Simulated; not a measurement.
An unnamed-code run: Sr with a change (x(Y) = 0.25, 4 atoms, C2/m); r2SCAN (unnamed code, PAW, no spin-orbit coupling).

Input:

Unnamed-code input:
```yaml
crystal:
  lattice:
    - [7.3055302928, -2.1966415774, 0]
    - [7.3055302928, 2.1966415774, 0]
    - [-2.9047908292, 0, 5.8503720957]
  atoms:
    - { symbol: Sr, position: [0, 0, 0] }
    - { symbol: Y, position: [0.5, 0.5, 0.5] }
    - { symbol: Sr, position: [0.7630058356, 0.7630058356, 0.2630740946] }
    - { symbol: Sr, position: [0.2369941644, 0.2369941644, 0.7369259054] }
basis: { ecutwfc: 500, ecutrho_ratio: 4, xc_grid: 4, fft_grid_basis: typed }
kpoints: { mp_grid: { grid: [11, 11, 8] } }
hamiltonian:
  xc: r2scan
  dispersion: none
  pseudopotentials: { kind: paw }
scf: { occupations: { method: fermi_dirac, width: 0.05 }, convergence: { dr2_threshold: 0.0000000004 } }
output: { forces: true, stress: true }
checkpoint: { write: state.ck, write_every: 1000 }
```

Output:

```
WARN dft: RAYON_NUM_THREADS=1 ignored (pool sized by the plan → 1); use --threads N
Pseudopotentials: kind: paw
Pseudopotential: Sr, paw, valence charge 10
Pseudopotential: Y, paw, valence charge 11
Functional definition: r2SCAN
Crystal: 4 atoms, lattice volume = 187.769 Å³
Basis set: ecut = 500 eV, 4717 PW (Γ), exchange–correlation on 240×240×192 points (64 copies of the dense FFT grid, shifted against one another)
Bands: 25, of which v1, the nominal top of the filled ones, is band 21 counted from 1 (20 counted from 0)
Symmetry: 4 space group operations
Space group: C2/m (ITA 12), of the structure as read, at distance tolerance 5.7e-5 Å
k-points: 270 of 968
PAW frozen core: Sr, regenerated for the run's functional
PAW frozen core: Y, regenerated for the run's functional
Initial density: superposition of atomic densities (neutral atoms: chi_scale 0, normalization atom), corrected by the library's trained network
Initial wavefunctions: pseudopotential atomic-orbital guess
Eigensolver: davidson
Functional: x = r2scan, c = r2scan; τ floored in thin density (d = 2e-4 eV/Å³)
SCF iter   1: F=—  HF=-14524.230265 eV  |F-HF|=—  |Δ(HF+E_count)|=         —  Δρ=4.16e-3  dr2=4.00e-2  dr2_τ=9.93e-3  ethr=1.77e-3  ⟨swp⟩=8.9  Hψ=36260  notcnv=0
all-band conjugate gradients solve this SCF's bands
preconditioner: auto → Kerker (q_TF=auto, 2.117 Å⁻¹)
SCF iter   2: F=—  HF=-14524.345655 eV  |F-HF|=—  |Δ(HF+E_count)|=   1.15e-1  Δρ=2.91e-3  dr2=2.01e-2  dr2_τ=4.88e-4  ethr=9.75e-5  ⟨swp⟩=2.6  Hψ=14720  notcnv=0
SCF iter   3: F=—  HF=-14524.349433 eV  |F-HF|=—  |Δ(HF+E_count)|=   3.78e-3  Δρ=6.56e-4  dr2=1.84e-3  dr2_τ=7.51e-5  ethr=4.91e-5  ⟨swp⟩=2.0  Hψ=12427  notcnv=0
SCF iter   4: F=—  HF=-14524.349715 eV  |F-HF|=—  |Δ(HF+E_count)|=   2.82e-4  Δρ=2.37e-4  dr2=3.25e-4  dr2_τ=3.97e-5  ethr=4.48e-6  ⟨swp⟩=2.0  Hψ=8294  notcnv=0
SCF iter   5: F=—  HF=-14524.349721 eV  |F-HF|=—  |Δ(HF+E_count)|=   6.04e-6  Δρ=8.17e-5  dr2=3.22e-5  dr2_τ=1.86e-6  ethr=7.92e-7  ⟨swp⟩=2.0  Hψ=7697  notcnv=0
SCF iter   6: F=—  HF=-14524.349726 eV  |F-HF|=—  |Δ(HF+E_count)|=   5.01e-6  Δρ=1.93e-5  dr2=1.84e-6  dr2_τ=7.31e-8  ethr=7.86e-8  ⟨swp⟩=2.0  Hψ=7942  notcnv=0
SCF iter   7: F=—  HF=-14524.349843 eV  |F-HF|=—  |Δ(HF+E_count)|=   1.16e-4  Δρ=5.71e-6  dr2=1.66e-7  dr2_τ=9.87e-9  ethr=4.48e-9  ⟨swp⟩=2.8  Hψ=13455  notcnv=0
SCF iter   8: F=—  HF=-14524.349843 eV  |F-HF|=—  |Δ(HF+E_count)|=   1.26e-8  Δρ=1.76e-6  dr2=1.24e-8  dr2_τ=5.75e-10  ethr=4.05e-10  ⟨swp⟩=2.1  Hψ=8670  notcnv=0
SCF iter   9: F=—  HF=-14524.349843 eV  |F-HF|=—  |Δ(HF+E_count)|=   2.36e-9  Δρ=6.55e-7  dr2=1.93e-9  dr2_τ=1.15e-10  ethr=3.03e-11  ⟨swp⟩=2.4  Hψ=11100  notcnv=0
SCF iter  10: F=-14524.349843 eV  HF=-14524.349843 eV  |F-HF|=7.28e-12  |Δ(HF+E_count)|=  2.24e-10  Δρ=1.52e-7  dr2=8.06e-11  dr2_τ=4.52e-12  ethr=1.00e-12  ⟨swp⟩=5.2  Hψ=27702  notcnv=0
SCF 1 converged in 10 iterations: F = -14524.349843 eV  dr2 = 8.06e-11
SCF converged after 10 iterations
Free energy (F): -14524.349843 eV
Harris-Foulkes:  -14524.349843 eV  (|F-HF|=7.28e-12)
Internal energy: -14524.308883 eV  (E = F + TS)
E sigma→0 (E₀):  -14524.329363 eV
Entropy (-TS):   -0.040960 eV (-10.240 meV/atom)
Fermi energy:    6.149128 eV
--- Per-component energies (eV) ---
  E_band       = -561.347257
  E_kinetic    = 1029.787089
  E_local      = -2929.878525  (includes V_loc(G=0)·N_el)
  E_nonlocal   = 655.738270
  E_hartree    = 780.470598
  E_xc         = -650.602977
  E_vxc        = -743.550315  (∫ρ·V_xc dr)
  E_paw        = -10988.659566  (= ΣΔE_a)
  E_vpaw       = -174.381222  (= ΣTr[D̂ρ^β])
  E_aug_tail   = 0.000002  (compensation charges beyond the density's cutoff)
  E_vtau       = 39.996216  (kinetic-family band-sum trace: ∫τ·v_τ [+ j·A + Jᵃ·Aᵃ] dr)
  E_ewald      = -2420.571711
  E_core_change = -0.592063  (= ΣΔE_core)
  E_smearing   = -0.040960  (= −TS)
  E_closure    = -0.000000  (closes the sum)
  Σ components = -14524.349843   (vs F -14524.349843, Δ=0.00e0)
  [band-id]    e_kinetic+e_local+e_nonlocal+2·e_hartree+e_vxc+e_vpaw+e_augmentation_tail+e_vtau = -561.347289   (vs E_band -561.347257, Δ=-3.23e-5)
--- Forces (eV/Å), atoms counted from 1 ---
  atom   1  Sr     0.00000000     0.00000000     0.00000000
  atom   2  Y      0.00000000     0.00000000     0.00000000
  atom   3  Sr     0.00153924     0.00000000     0.00031085
  atom   4  Sr    -0.00153924     0.00000000    -0.00031085
  max |Σ_I F_I| component: 5.42e-20 eV/Å
--- Stress (GPa, compression-positive) ---
        0.006093       0.000000      -0.008850
        0.000000      -0.012708       0.000000
       -0.008850       0.000000      -0.000481
  P = ⅓ Tr σ = -0.0024 GPa (-0.024 kbar)
  The stress holds the Pulay correction. Without it, at fixed plane waves, as pw.x and ABINIT print it: P = -0.0149 GPa
  The stress includes an estimate of the error left by incomplete SCF convergence (largest component 0.0000 GPa).
--- Band table ---
  band table: none
```

Each x is one ordered arrangement in a small cell, which overstates ordering effects compared with a random alloy. Relaxations can't break the symmetry they start with, and stability was not tested.
